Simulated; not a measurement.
Start of a relaxation of ceria (0 0 1) on zinc-blende GaP (0 0 1) (film strained to the substrate, started from cuts of the bulks and a machine-learned relaxation; slabs Ga5P6 and Ce6O10, which can lie off the formulas), prepared with a machine-learned potential:

```xyz
27
Lattice="3.8942 0.0000 0.0892 0.0000 3.8942 -0.0160 2.6886 -1.7557 31.1604" Properties=species:S:1:pos:R:3 pbc="T T T"
Ga     4.0837    -0.0904     5.0382
Ga     2.2617     1.8441     2.2521
Ga     3.8685    -0.0517    10.5369
Ga     2.0287     1.8786     7.7325
Ga     1.8337     1.9089    13.2392
P      4.1741     1.8491     3.6658
P      2.4048    -0.1363     0.8097
P      3.9375     1.8885     9.1496
P      2.0977    -0.0746     6.3655
P      3.7478     1.9222    14.7098
P      1.8845    -0.0434    11.8344
Ce     3.6286    -0.0906    19.4997
Ce     5.6424     1.8426    16.8876
Ce     3.5062    -0.0678    24.8771
Ce     5.5168     1.8690    22.2236
Ce     3.3544    -0.0438    30.1982
Ce     5.3810     1.8899    27.5930
O      5.6091    -0.0977    17.9675
O      3.6642     1.8482    18.0207
O      5.4872    -0.0726    23.5466
O      3.5396     1.8746    23.5284
O      3.6007     1.8623    20.7750
O      5.5481    -0.0847    20.7749
O      5.3410    -0.0496    29.0828
O      3.3911     1.8952    29.0327
O      3.4704     1.8843    26.2807
O      5.4193    -0.0628    26.3162
```

Computed with PBE (plane waves to 420 eV, PAW). No spin–orbit coupling; the runs are not spin-polarised; cerium has no Hubbard term. Its k-point mesh 6×6×1, Fermi–Dirac width 0.05 eV.

Held fixed: cell quantities a, b, gamma; free forces relaxed under 0.04 eV/Å.

What does it relax into, and how much energy is released?

The energy falls by 0.493 eV, and the end has space group P1.

```xyz
27
Lattice="3.8934 0.0006 0.1193 0.0033 3.8918 -0.1386 2.9384 -2.7348 30.7324" Properties=species:S:1:pos:R:3 pbc="T T T"
Ga     4.2272     0.0825     5.0430
Ga     2.3685     1.9307     2.1677
Ga     4.0558     0.2875    10.5441
Ga     2.1966     2.1301     7.6645
Ga     2.0252     2.3409    13.1621
P      4.2725     1.9798     3.6041
P      2.4134    -0.0669     0.7887
P      4.1009     2.1833     9.0986
P      2.2381     0.1346     6.3593
P      3.9274     2.4047    14.6694
P      2.0670     0.3433    11.8540
Ce     3.7916    -1.3078    19.0632
Ce     5.8210     0.5385    16.4091
Ce     3.6254    -1.1048    24.4483
Ce     5.6571     0.7419    21.7444
Ce     3.4600    -0.9153    29.7851
Ce     5.4900     0.9375    27.1299
O      5.7842    -1.3667    17.6380
O      3.8382     0.5800    17.5391
O      5.6138    -1.1541    23.1608
O      3.6689     0.7922    23.0322
O      3.7536     0.6883    20.2915
O      5.6992    -1.2571    20.4073
O      5.4419    -0.9554    28.6836
O      3.4978     0.9892    28.5239
O      3.5834     0.8916    25.7728
O      5.5282    -1.0528    25.9141
```
